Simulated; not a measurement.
This concerns the formation energy of PdTe (distorted CsCl type, P4/mmm) from the elements. Reaction: Te (P3₁21) + Pd (fcc) → PdTe (distorted CsCl type). The sign is products less reactants. The value is per atom of the solid.

PdTe (distorted CsCl type, P4/mmm), 2 atoms in the cell; this is a structure built by hand that this text hasn't matched to a measured one; metallic (partly filled levels) with PBE, k-point mesh 12×12×8 on the run's own vectors.
```
CELL_PARAMETERS angstrom
      3.43327     0.00000     0.00000
      0.00000     3.43327     0.00000
      0.00000     0.00000     3.32751
ATOMIC_POSITIONS crystal
  Pd 0.00000 0.00000 0.00000
  Te 0.50000 0.50000 0.50000
```

Te (P3₁21), 3 atoms in the cell, k-point mesh 12×12×6 on the run's own vectors. Conventional cell: a = 4.316 Å, b = 4.316 Å, c = 5.967 Å, α = 90.00°, β = 90.00°, γ = 120.00°.

Pd (fcc, Fm-3m), 1 atom in the cell, k-point mesh 26×26×26 on the run's own vectors. Conventional cell: a = b = c = 3.892 Å, α = β = γ = 90.00°.

Plane-wave PAW calculations with the program, its default PAW set, cutoff 420 eV, 500 eV for r2SCAN. The structures are at rest with PBE+D3(BJ); other levels are single points on them. Neutral cells; Fermi-Dirac smearing of at most 0.10 eV in the solids, energies taken to zero width. The lattices are those relaxed with PBE+D3(BJ), so at other levels the solids can be strained, which adds to the spread. A dispersion term (D3(BJ), or D4 for r2SCAN) was computed beside these levels and is taken off wherever the name lacks it. No zero-point or thermal terms. The runs are scalar-relativistic, without spin-orbit coupling.

### Question
Give the value at the level PBE+D3(BJ).

### Answer
-0.16 eV/atom, for Te (P3₁21) + Pd (fcc) → PdTe (distorted CsCl type).

### Question
What do the other levels give, and how wide is the spread?

### Answer
```
Functional  value (eV/atom)  less PBE+D3(BJ)
----------  ---------------  ---------------
PBE                   -0.11             0.05
r2SCAN+D4             -0.08             0.08
```

The levels shown span 0.08 eV/atom, from PBE+D3(BJ) (-0.16) to r2SCAN+D4 (-0.08).
